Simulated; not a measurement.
Consider the energy of the reaction between neutral defects in SiC (4H, P6₃mc). Reaction: cell B + Si (diamond) → cell A + C (graphite). A negative value means that the right-hand side lies lower.

Cell A: a supercell of 72 sites of SiC (4H, P6₃mc) with one empty Si site amid 4 C; one empty C site amid 4 Si; Si off the lattice sites (3 C at 1.90 Å and 1 W at 2.21 Å and 3 Si at 2.30 Å); W off the lattice sites (4 Si at 2.21–2.39 Å and 3 C at 2.44 Å); the closest two of these centres are 0.8 Å apart, the farthest 3.1 Å; spin state with PBE: run without spin, k-point mesh 3×3×2.
```
CELL_PARAMETERS angstrom
      9.21678     0.00000     0.00000
     -4.60839     7.98196     0.00000
      0.00000     0.00000    10.05768
ATOMIC_POSITIONS crystal
  Si 0.22144 0.10929 0.93352
  Si 0.10918 0.22126 0.43414
  Si 0.99970 0.00030 0.68382
  Si 0.00037 0.99963 0.18358
  C  0.21844 0.10584 0.74618
  C  0.10755 0.22044 0.24680
  C  0.99992 0.00008 0.49684
  C  0.00016 0.99984 0.99718
  Si 0.22144 0.44548 0.93352
  Si 0.11125 0.55582 0.43523
  Si 0.99970 0.33274 0.68382
  Si 0.00037 0.33407 0.18358
  C  0.21844 0.44593 0.74618
  C  0.11100 0.55533 0.24709
  C  0.99992 0.33317 0.49684
  C  0.00016 0.33366 0.99718
  Si 0.22222 0.77778 0.93574
  Si 0.11125 0.88875 0.43523
  Si 0.00195 0.66764 0.68568
  Si 0.00128 0.66731 0.18548
  C  0.22222 0.77778 0.74868
  C  0.11100 0.88900 0.24709
  C  0.00144 0.66739 0.49919
  C  0.99986 0.66660 0.99794
  Si 0.55452 0.10929 0.93352
  Si 0.44338 0.22009 0.43808
  Si 0.33236 0.99805 0.68568
  Si 0.33269 0.99872 0.18548
  C  0.55407 0.10584 0.74618
  C  0.44172 0.21677 0.25178
  C  0.33261 0.99856 0.49919
  C  0.33340 0.00014 0.99794
  Si 0.55556 0.44444 0.05062
  Si 0.44338 0.55662 0.43808
  Si 0.32263 0.32798 0.68169
  Si 0.33039 0.33186 0.19400
  W  0.55556 0.44444 0.83084
  C  0.44172 0.55828 0.25178
  C  0.33143 0.33238 0.49546
  C  0.32910 0.33122 0.99382
  Si 0.55452 0.77856 0.93352
  Si 0.44418 0.88875 0.43523
  Si 0.33236 0.66764 0.68568
  Si 0.33269 0.66731 0.18548
  C  0.55407 0.78156 0.74618
  C  0.44467 0.88900 0.24709
  C  0.33261 0.66739 0.49919
  C  0.33340 0.66660 0.99794
  Si 0.88889 0.11111 0.93458
  Si 0.77874 0.22126 0.43414
  Si 0.66726 0.00030 0.68382
  Si 0.66593 0.99963 0.18358
  C  0.88889 0.11111 0.74630
  C  0.77956 0.22044 0.24680
  C  0.66683 0.00008 0.49684
  C  0.66634 0.99984 0.99718
  Si 0.89071 0.44548 0.93352
  Si 0.77991 0.55662 0.43808
  Si 0.67202 0.32798 0.68169
  Si 0.66814 0.33186 0.19400
  C  0.89416 0.44593 0.74618
  C  0.78323 0.55828 0.25178
  C  0.66762 0.33238 0.49546
  C  0.66878 0.33122 0.99382
  Si 0.89071 0.77856 0.93352
  Si 0.77874 0.89082 0.43414
  Si 0.67202 0.67737 0.68169
  Si 0.66814 0.66961 0.19400
  C  0.89416 0.78156 0.74618
  C  0.77956 0.89245 0.24680
  C  0.66762 0.66857 0.49546
  C  0.66878 0.67090 0.99382
```

Cell B: a supercell of 72 sites of SiC (4H, P6₃mc) with W on a Si site (4 C at 2.01 Å); spin state with PBE: net moment 2.0 μB a cell, k-point mesh 3×3×2.
```yaml
crystal:
  lattice:
    - [9.21678, 0.00000, 0.00000]
    - [-4.60839, 7.98196, 0.00000]
    - [0.00000, 0.00000, 10.05768]
  atoms:
    - { symbol: Si, position: [0.22146, 0.10958, 0.93794] }
    - { symbol: Si, position: [0.10869, 0.21973, 0.43786] }
    - { symbol: Si, position: [0.00011, 0.99989, 0.68813] }
    - { symbol: Si, position: [0.00002, 0.99998, 0.18827] }
    - { symbol: C, position: [0.22118, 0.10903, 0.75116] }
    - { symbol: C, position: [0.11126, 0.22217, 0.24992] }
    - { symbol: C, position: [0.00019, 0.99981, 0.50082] }
    - { symbol: C, position: [0.99992, 0.00008, 0.00115] }
    - { symbol: Si, position: [0.22174, 0.44420, 0.93794] }
    - { symbol: Si, position: [0.10869, 0.55563, 0.43786] }
    - { symbol: Si, position: [0.00001, 0.33334, 0.68787] }
    - { symbol: Si, position: [0.00012, 0.33340, 0.18804] }
    - { symbol: C, position: [0.22184, 0.44425, 0.75013] }
    - { symbol: C, position: [0.11126, 0.55576, 0.24992] }
    - { symbol: C, position: [0.99992, 0.33330, 0.50029] }
    - { symbol: C, position: [0.99985, 0.33326, 0.00071] }
    - { symbol: Si, position: [0.22146, 0.77854, 0.93794] }
    - { symbol: Si, position: [0.11111, 0.88889, 0.43791] }
    - { symbol: Si, position: [0.00011, 0.66689, 0.68813] }
    - { symbol: Si, position: [0.00002, 0.66670, 0.18827] }
    - { symbol: C, position: [0.22118, 0.77882, 0.75116] }
    - { symbol: C, position: [0.11111, 0.88889, 0.25005] }
    - { symbol: C, position: [0.00019, 0.66705, 0.50082] }
    - { symbol: C, position: [0.99992, 0.66651, 0.00115] }
    - { symbol: Si, position: [0.55544, 0.11105, 0.93804] }
    - { symbol: Si, position: [0.44437, 0.21973, 0.43786] }
    - { symbol: Si, position: [0.33311, 0.99989, 0.68813] }
    - { symbol: Si, position: [0.33330, 0.99998, 0.18827] }
    - { symbol: C, position: [0.55547, 0.11107, 0.74982] }
    - { symbol: C, position: [0.44424, 0.22217, 0.24992] }
    - { symbol: C, position: [0.33295, 0.99981, 0.50082] }
    - { symbol: C, position: [0.33349, 0.00008, 0.00115] }
    - { symbol: Si, position: [0.55580, 0.44420, 0.93794] }
    - { symbol: W, position: [0.44444, 0.55556, 0.43439] }
    - { symbol: Si, position: [0.33227, 0.33121, 0.69125] }
    - { symbol: Si, position: [0.33230, 0.33126, 0.18486] }
    - { symbol: C, position: [0.55575, 0.44425, 0.75013] }
    - { symbol: C, position: [0.44444, 0.55556, 0.23361] }
    - { symbol: C, position: [0.32653, 0.31972, 0.50528] }
    - { symbol: C, position: [0.33244, 0.33155, 0.99810] }
    - { symbol: Si, position: [0.55580, 0.77826, 0.93794] }
    - { symbol: Si, position: [0.44437, 0.89131, 0.43786] }
    - { symbol: Si, position: [0.33227, 0.66773, 0.69125] }
    - { symbol: Si, position: [0.33230, 0.66770, 0.18486] }
    - { symbol: C, position: [0.55575, 0.77816, 0.75013] }
    - { symbol: C, position: [0.44424, 0.88874, 0.24992] }
    - { symbol: C, position: [0.32653, 0.67347, 0.50528] }
    - { symbol: C, position: [0.33244, 0.66756, 0.99810] }
    - { symbol: Si, position: [0.88895, 0.11105, 0.93804] }
    - { symbol: Si, position: [0.77778, 0.22222, 0.43781] }
    - { symbol: Si, position: [0.66666, 0.99999, 0.68787] }
    - { symbol: Si, position: [0.66660, 0.99988, 0.18804] }
    - { symbol: C, position: [0.88893, 0.11107, 0.74982] }
    - { symbol: C, position: [0.77778, 0.22222, 0.24996] }
    - { symbol: C, position: [0.66670, 0.00008, 0.50029] }
    - { symbol: C, position: [0.66674, 0.00015, 0.00071] }
    - { symbol: Si, position: [0.88895, 0.44456, 0.93804] }
    - { symbol: Si, position: [0.78027, 0.55563, 0.43786] }
    - { symbol: Si, position: [0.66666, 0.33334, 0.68787] }
    - { symbol: Si, position: [0.66660, 0.33340, 0.18804] }
    - { symbol: C, position: [0.88893, 0.44453, 0.74982] }
    - { symbol: C, position: [0.77783, 0.55576, 0.24992] }
    - { symbol: C, position: [0.66670, 0.33330, 0.50029] }
    - { symbol: C, position: [0.66674, 0.33326, 0.00071] }
    - { symbol: Si, position: [0.89042, 0.77854, 0.93794] }
    - { symbol: Si, position: [0.78027, 0.89131, 0.43786] }
    - { symbol: Si, position: [0.66879, 0.66773, 0.69125] }
    - { symbol: Si, position: [0.66874, 0.66770, 0.18486] }
    - { symbol: C, position: [0.89097, 0.77882, 0.75116] }
    - { symbol: C, position: [0.77783, 0.88874, 0.24992] }
    - { symbol: C, position: [0.68028, 0.67347, 0.50528] }
    - { symbol: C, position: [0.66845, 0.66756, 0.99810] }
```

Reference: C (graphite, P6₃/mmc), 4 atoms in the cell, k-point mesh 18×18×6 on the run's own vectors. Conventional cell: a = 2.4650 Å, b = 2.4650 Å, c = 6.7419 Å, α = 90.00°, β = 90.00°, γ = 120.00°.

Reference: Si (diamond, Fd-3m), 2 atoms in the cell, k-point mesh 10×10×10 on the run's own vectors. Conventional cell: a = b = c = 5.421 Å, α = β = γ = 90.00°.

All numbers come from an electronic-structure code, plane waves with PAW, the program's default PAW set, cutoff 420 eV, 500 eV for r2SCAN. The structures are at rest with PBE+D3(BJ), within the held lattices; other levels are single points on them. HSE06 runs on coarser k-point meshes, mended by the PBE difference between the two meshes. Some cells are metallic or hold partly filled levels, where a hybrid on a coarse mesh is less sure. Neutral cells; Fermi-Dirac smearing of at most 0.05 eV in the solids, energies taken to zero width. The lattices are those relaxed with PBE+D3(BJ), so at other levels the solids can be strained, which adds to the spread. Larger cells are relaxed from a start prepared with the learned potential CHGNet, on a coarser mesh till forces fall under 0.03 eV/Å, which some starts already meet. A dispersion term (D3(BJ), or D4 for r2SCAN) was computed beside these levels and is taken off wherever the name lacks it. The PAW files were made for PBE and serve at the other functionals too. Space groups of crystals are read within 0.01 Å. Static lattices, no vibrational contributions. Cells are local rest points, mostly with their start's symmetry. Spin-orbit coupling is left out. No search over spin orders was made beyond those shown. Values are for these cell sizes. The state moves with the level: A is free of partly filled levels with HSE06 but metallic or partly filled with PBE.

Problem. What value does r2SCAN+D4 give?

Solution. 6.53 eV, for cell B + Si (diamond) → cell A + C (graphite).

Problem. What do the other levels give, and how wide is the spread?

Solution. 
```csv
Level,value (eV),less r2SCAN+D4
PBE+D3(BJ),5.48,-1.05
r2SCAN,6.61,0.08
HSE06,6.45,-0.08
```

The levels shown span 1.13 eV, from PBE+D3(BJ) (5.48) to r2SCAN (6.61).
